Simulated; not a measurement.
The reference is WC (space group P-6m2, No. 187; a = 2.913 Å, c = 2.835 Å; relaxed with 0.1 eV smearing).

Structures relaxed with plane-wave PAW DFT at the r2SCAN level (unnamed code 500 eV), no spin-orbit coupling.

Base:

Simulated powder pattern, Cu Kα, λ = 1.54184 Å (kinematic, ideal powder, no thermal factors, no anomalous dispersion; the 14 strongest lines at most, above 2 %, up to 2θ = 90°):

| 2θ (°) | I/Imax (%) | hkl |
|---|---|---|
| 31.55 | 42 | (001) |
| 35.59 | 100 | (100) |
| 48.29 | 96 | (101) |
| 63.92 | 22 | (110) |
| 65.88 | 6.7 | (002) |
| 73.04 | 25 | (111) |
| 75.36 | 12 | (200) |
| 77.19 | 23 | (102) |
| 83.98 | 20 | (201) |

Modification: an isotropic linear strain of +2.50 %; the atoms relax in the strained cell.

After the change:

Simulated powder pattern, Cu Kα, λ = 1.54184 Å (kinematic, ideal powder, no thermal factors, no anomalous dispersion; the 14 strongest lines at most, above 2 %, up to 2θ = 90°):

| 2θ (°) | d (Å) | I/Imax (%) | hkl |
|---|---|---|---|
| 30.77 | 2.906 | 42 | (001) |
| 34.70 | 2.586 | 100 | (100) |
| 47.04 | 1.932 | 97 | (101) |
| 62.19 | 1.493 | 22 | (110) |
| 64.08 | 1.453 | 6.8 | (002) |
| 70.98 | 1.328 | 26 | (111) |
| 73.22 | 1.293 | 12 | (200) |
| 74.97 | 1.267 | 23 | (102) |
| 81.49 | 1.181 | 20 | (201) |

The indices refer to the base's conventional cell; one index is shown for lines that coincide.

Stability against distortions was not tested. All final runs are without spin polarisation.
